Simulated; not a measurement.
**Short convergence ladders for bcc Ag (Im-3m, 1 atom in the cell; a hypothetical phase, as silver is fcc at ambient conditions)**

```yaml
crystal:
  lattice:
    - [-1.66393, 1.66393, 1.66393]
    - [1.66393, -1.66393, 1.66393]
    - [1.66393, 1.66393, -1.66393]
  atoms:
    - { symbol: Ag, position: [0.00000, 0.00000, 0.00000] }
```

Base method: LDA (PW92), default PAW files made with PBE (plane waves).

Base settings: basis.ecutwfc = 30.9 Ry; kpoints.mp_grid.grid = 14 14 14; hamiltonian.xc = lda; hamiltonian.pseudopotentials = {kind: paw} (the program's default PAW files); scf.occupations.method = fermi_dirac; scf.occupations.width = 0.0073 Ry.

The count of work is k-points × plane waves × bands × iterations; it is no time. 

**The width of Fermi-Dirac smearing**

In this ladder: kpoints.mp_grid.grid = 23 23 23.

Narrow widths need finer meshes than wide ones, so the last steps can hold mesh noise.

Only quantities that move along the ladder and can be compared are tabulated; pressure and forces are left out, as mesh noise rules them at narrow widths.

```csv
scf.occupations.width,free energy less the last step's (meV/atom),energy extrapolated to zero width less the last step's (meV/atom)
0.0735 Ry,-586.59,141.70
0.0367 Ry,-114.45,7.31
0.022 Ry,-39.40,0.40
0.0147 Ry,-16.69,0.39
0.0073 Ry,-3.19,-0.15
0.0037 Ry,0.00,0.00
```

Widest scf.occupations.width that holds the energy extrapolated to zero width within 2 meV/atom of the last step, with all finer ones: 0.022 Ry; the step before is off by 7.3 meV/atom.

Widest scf.occupations.width that holds the free energy within 5 meV/atom: not settled: the last two steps still differ by 3.2 meV/atom, over half the tolerance, so the ladder does not show it.

The extrapolation to zero width removes most of the smearing's effect on the energy.

**The width of Methfessel-Paxton smearing**

In this ladder: kpoints.mp_grid.grid = 23 23 23; scf.occupations.method = methfessel_paxton.

Narrow widths need finer meshes than wide ones, so the last steps can hold mesh noise.

Only quantities that move along the ladder and can be compared are tabulated; pressure and forces are left out, as mesh noise rules them at narrow widths.

| scf.occupations.width | free energy less the last step's (meV/atom) |
|---|---|
| 0.0735 Ry | -0.56 |
| 0.0367 Ry | 0.30 |
| 0.022 Ry | -0.43 |
| 0.0147 Ry | -0.58 |
| 0.0073 Ry | -0.23 |
| 0.0037 Ry | 0.00 |

State of the free energy at the end of the ladder: still drifting one way, by 0.58 meV/atom over the last two steps, so the last step is no safe reference.

**The mesh under tetrahedron occupations**

In this ladder: scf.occupations.method = tetrahedron; scf.occupations.width = default.

Only quantities that move along the ladder and can be compared are tabulated.

| kpoints.mp_grid.grid | free energy less the last step's (meV/atom) | pressure (GPa) | count of work / last |
|---|---|---|---|
| 6 6 6 | -2.92 | -12.70 | 0.018 |
| 7 7 7 | -10.24 | -12.67 | 0.022 |
| 9 9 9 | -4.23 | -12.59 | 0.039 |
| 11 11 11 | -2.14 | -12.53 | 0.062 |
| 14 14 14 | 0.20 | -12.45 | 0.12 |
| 17 17 17 | -0.54 | -12.47 | 0.18 |
| 21 21 21 | -0.29 | -12.45 | 0.32 |
| 26 26 26 | 0.00 | -12.44 | 0.57 |
| 32 32 32 | 0.00 | -12.43 | 1.0 |

Coarsest kpoints.mp_grid.grid that holds the free energy within 5 meV/atom of the last step, with all finer ones: 9 9 9, at 0.039 of the last step's count of work; the step before is off by 10 meV/atom.

Coarsest kpoints.mp_grid.grid that holds the pressure within 0.2 GPa of the last step, with all finer ones: 9 9 9, at 0.039 of the last step's count of work; the step before is off by 0.23 GPa.

Two neighbours can agree and both be off: 6 6 6 and 7 7 7 differ by 0.03 GPa in the pressure, yet both lie more than 0.2 GPa from the last step.

On the base run: the starting cell comes from a database of computed structures (which also holds hypothetical and non-ambient phases and stackings), without a prior relaxation at this level. Its lattice was rescaled by up to half a per cent. In the base run, with a pressure of about -12 GPa the cell is away from its equilibrium volume at this level. The program's pressure includes its estimate of the finite-basis (Pulay) stress.

Left out of this page: 4 runs of the series outside the window shown, repeating another row's setting, or not comparable.

Keys are those of the program.
